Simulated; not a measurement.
cubic perovskite SrTiO3, (001) cell, strained to BaTiO3 -3.0% (untilted and non-polar, as the cell's symmetry holds it, where a distortion can lie lower; held in plane at the lattice of BaTiO3 strained by -3 %): strain -0.96 and -0.96 % in plane, +0.62 % along the normal after relaxing.

```
CELL_PARAMETERS angstrom
      3.89871     0.00000     0.00000
      0.00000     3.89871     0.00000
      0.00000     0.00000     3.96094
ATOMIC_POSITIONS crystal
  Sr 0.00000 0.00000 0.00000
  O  0.50000 0.50000 0.00000
  Ti 0.50000 0.50000 0.50000
  O  0.50000 0.00000 0.50000
  O  0.00000 0.50000 0.50000
```

Values marked by level come from PBE (plane waves to 420 eV, PAW); r2SCAN (plane waves to 500 eV, PAW); PBE with spin-orbit coupling (plane waves to 420 eV, PAW); HSE06 (plane waves to 420 eV, PAW); HSE06 with spin-orbit coupling (plane waves to 420 eV, PAW). Geometries and values that name no level are of the first. Values not marked SOC have no spin–orbit coupling; the runs are not spin-polarised; PBE gaps are too small against experiment. Its k-point mesh 8×8×8, Fermi–Dirac width 0.01 eV. HSE06 ran on meshes of its own (5×5×5, 4×4×4); its edges and gaps are taken over the mesh and over extra points off it, mostly where PBE has its edges.

All levels ran on one geometry.

| level | mesh | gap (eV) | valence edge over the mean potential (eV) | conduction edge (eV) |
|---|---|---|---|---|
| PBE | 8×8×8 | 1.83 | 6.00 | 7.84 |
| r2SCAN | 8×8×8 | 2.21 | 5.67 | 7.88 |
| HSE06 | 5×5×5 | 3.28 | 4.98 | 8.26 |
| PBE+SOC | 8×8×8 | 1.82 | 6.01 | 7.83 |
| HSE06+SOC | 4×4×4 | 3.26 | 4.98 | 8.24 |
